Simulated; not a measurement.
O on the 1x1 (110) surface of 3C silicon carbide (cut with top plane C + Si), one in a 2x2 cell, started at the site 'bridge C-Si (span 3.9 Å)'

All values below come from PBE (plane waves to 420 eV, PAW).

Model: 49-atom slab, 7.7 Å thick at the start under the adsorbate (thin: gaps and levels are the slab's own), 3x3x1 mesh, Fermi-Dirac 0.01 eV, dipole correction, 24 atoms held, the rest relaxed; no symmetry held; spin-polarised, no spin-orbit, no U, no dispersion correction. The starting moment vanished. At the end it is bonded to C. In PBE it is, or lies within 0.03 eV of, the lowest of the starts that converged.

| Item | Result |
|---|---|
| adsorption energy against ½ O2(g) | -1.86 eV |
| change of the step from the bottom to the top vacuum level, against the clean slab | 0.27 eV |
| energy released by relaxation | 3.08 eV |
| height of the binding atom over the mean of the host atoms within 0.3 Å of the top one | 0.795 Å |
| magnetic moment of the cell | 0.00 μB |
| nearest host atoms of the binding atom | C at 1.34 Å, Si at 2.47 Å, Si at 2.78 Å |
| largest move of a host atom | 0.23 Å |
| note | in the relaxation the adsorbate left its starting site by 0.9 Å |
| cost | very roughly 70 core-minutes |

A negative adsorption energy means that the adsorbate is more stable on the surface than in its reference.
